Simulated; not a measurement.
The parent structure is HfN in the rock salt structure (space group Fm-3m, No. 225; a = 4.548 Å; relaxed with 0.1 eV smearing). Axes: x, y, z lie along the cube axes.

All numbers come from an electronic-structure code, PBE, PAW, cutoff 420 eV, no spin-orbit coupling, earlier PAW set.

Now apply this change: the cell is stretched by 4.07 % along x with no lateral relaxation, atoms relaxed at fixed cell.

How does this affect the energy relative to the base?

The energy rises by 29 meV/atom.

What does the calculation give for the stress after the change?

The stress (xx, yy, zz, yz, xz, xy; compression positive) amounts to (-18.2, -4.1, -4.1, 0.0, 0.0, 0.0) GPa.

The cells carry an imposed strain or load. No phonon test of stability was made. The final runs are not spin-polarised. An odd electron count without spin: HfN.
